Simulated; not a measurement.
fcc La (0 0 1) on polar orthorhombic HfO2 (0 1 0) (film strained to the substrate, started from cuts of the bulks and a machine-learned relaxation; slabs O20Hf8 and La8, which can lie off the formulas)

A periodic stack without vacuum, fcc La (0 0 1) on polar orthorhombic HfO2 (0 1 0) (film strained to the substrate, started from cuts of the bulks and a machine-learned relaxation; slabs O20Hf8 and La8, which can lie off the formulas): substrate slab O20Hf8, film La8, surface cells [[0, -1], [1, 0]] and [[0, -1], [2, 1]], film strained by -3.5 and +0.2 %, outermost planes O/O and La/La as cut, which need not be the usual terminations and can put a slab off its formula.

The start was prepared with a machine-learned potential, and the result is one local minimum, with the in-plane cell held and forces under 0.04 eV/Å; the film can end far from its bulk form.

Computed with PBE (plane waves to 420 eV, PAW). No spin–orbit coupling; the runs are not spin-polarised; PBE gaps are too small against experiment. Its k-point mesh 6×6×1, Fermi–Dirac width 0.05 eV.

| Quantity | Value |
|---|---|
| interface area | 27.1 Å² |
| period | 22.16 Å |
| heights between the nearest atoms of the two slabs at the two interfaces | 1.05 and 1.05 Å |
| La–O contacts across the interfaces within 1.22 times the sum of covalent radii | 16, mean 2.35 Å |
| Hf–La contacts across the interfaces within 1.22 times the sum of covalent radii | 16, mean 3.81 Å |

```xyz
36
Lattice="5.0975 0.0014 0.3791 0.0021 5.2931 -0.1515 0.8485 -1.9773 22.3548" Properties=species:S:1:pos:R:3 pbc="T T T"
O      0.9026     0.6719     1.4123
O      3.4515     1.2298     1.5884
O      4.1546     4.0569     0.9983
O      1.6034     3.1089     0.8413
Hf     1.8918     2.1296     2.6056
Hf     4.4396    -0.1626     2.8600
Hf     4.2800     2.5507     5.1402
Hf     1.7304    -0.4478     5.0379
O      0.8896     0.4782     6.6568
O      3.4386     1.7209     6.8105
O      3.4934     4.3465     6.0286
O      0.9440     3.1043     5.8741
O      3.1259     3.5502     3.6317
O      0.5772     3.7666     3.4366
O      0.5103     1.0990     3.9191
O      3.0596     0.9475     4.1133
Hf     1.5299     2.2763     7.6494
Hf     4.0762    -0.0176     7.9056
Hf     3.8859     2.6984    10.1829
Hf     1.3357    -0.3023    10.0789
O      0.7936     0.7736    11.7240
O      3.3433     1.7250    11.8912
O      2.7254     4.1567    11.2132
O      0.1758     3.6002    11.0419
O      2.7121     3.7295     8.6787
O      0.1631     3.8796     8.4848
O      0.1666     1.2783     8.9716
O      2.7156     1.0618     9.1682
La     3.7374     2.7095    16.3600
La     6.2848     0.0703    16.6243
La     6.5670     2.6408    13.1605
La     4.0175    -0.0810    13.0485
La     3.2887     2.9343    22.1440
La     5.8369     0.2133    22.4120
La     6.1014     2.7834    18.9460
La     3.5518     0.1429    18.8329
```
